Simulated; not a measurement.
# Point defects in Mg

Take a 16-atom supercell of Mg in the hcp (Mg type) structure (space group P6_3/mmc, No. 194; a = 3.186 Å, c = 5.224 Å) at its relaxed geometry as the base.

One neutral defect a cell, atoms relaxed at fixed cell.

All numbers come from PBE (plane waves to 420 eV, PAW, no SOC).

```csv
variant,pressure,largest displacement of a host atom from its site in the perfect cell
perfect supercell,0.0 GPa,–
"Mg interstitial (started 1.92 Å from the nearest host atom), symmetric start",3.9 GPa,0.86 Å
"Mg vacancy, symmetric start",-0.6 GPa,0.02 Å
"Si on a Mg site, symmetric start",-1.3 GPa,0.07 Å
Sc on a Mg site,___,___
"Al on a Mg site, symmetric start",-0.8 GPa,0.04 Å
```

**Question.** Complete the table.

**Answer.** 
- Sc on a Mg site, pressure: 0.2 GPa
- Sc on a Mg site, largest displacement of a host atom from its site in the perfect cell: 0.03 Å

The cell is small, so the values are those of an ordered compound at a high defect concentration; dilute-limit values will differ. Defects with a symmetric start kept the site's symmetry and may sit on a saddle; the others started slightly shaken. The final runs are not spin-polarised.

The program is an electronic-structure code.
